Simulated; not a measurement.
A structure of wurtzite AlN, (10-10) cell off equilibrium:

```
CELL_PARAMETERS angstrom
      3.13000     0.00000     0.00000
      0.00000     5.02000     0.00000
      0.00000     0.00000     5.42132
ATOMIC_POSITIONS crystal
  Al 0.00000 0.00000 0.00000
  N  0.00000 0.37600 0.00000
  Al 0.50000 0.50000 0.16667
  N  0.50000 0.87600 0.16667
  Al 0.50000 0.00000 0.50000
  N  0.50000 0.37600 0.50000
  Al 0.00000 0.50000 0.66667
  N  0.00000 0.87600 0.66667
```

Calculation: PBE (plane waves to 420 eV, PAW). Spin–orbit coupling is left out. Its k-point mesh 10×6×6, Fermi–Dirac width 0.01 eV.

**Question.** What forces act on the atoms (eV/Å, in the order given), and what is the pressure?

**Answer.** 
```
atom     Fx      Fy     Fz
----  -----  ------  -----
Al1   0.000  -0.353  0.000
N2    0.000   0.353  0.000
Al3   0.000  -0.353  0.000
N4    0.000   0.353  0.000
Al5   0.000  -0.353  0.000
N6    0.000   0.353  0.000
Al7   0.000  -0.353  0.000
N8    0.000   0.353  0.000
```

Pressure: 0.11 GPa.
